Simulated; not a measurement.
System: WS2 (R3m, No. 160, 3 atoms in the cell; start mp-9813; the 3R polytype; the more common 2H polytype has another space group). Method: r²SCAN0 (plane waves, PAW).

Numerical settings: plane-wave cutoff 520 eV, 10×10×10 k mesh, Fermi–Dirac smearing 0.01 eV, no spin polarisation, scalar-relativistic PAW data made under PBE.

Cell (relaxed with PBEsol):

```
CELL_PARAMETERS angstrom
      1.57371     0.90858     6.37680
     -1.57371     0.90858     6.37680
      0.00000    -1.81716     6.37680
ATOMIC_POSITIONS crystal
  W  0.00067 0.00067 0.00067
  S  0.41592 0.41592 0.41592
  S  0.25211 0.25211 0.25211
```

Q: Estimate the band gap, smallest direct gap on the k points sampled and Γ–Γ gap that the calculation returns.

A: 
- band gap = 2.49 eV
- smallest direct gap on the k points sampled = 3.55 eV
- Γ–Γ gap = 5.19 eV

Note: cell and atoms aren't relaxed at this level (largest force component 0.30 eV/Å, pressure -0.4 GPa); the cell has widely spaced layers and the level no dispersion term, so their spacing and the moduli can rest on weak binding.

The k mesh misses the layers' K point, where the direct gap of WS2 is smallest, so the converged direct gap is clearly below the sampled one.

Spin–orbit coupling is not included.

Computed values are for the static lattice.

A start named mp-… is a Materials Project structure, which need not be a measured phase.
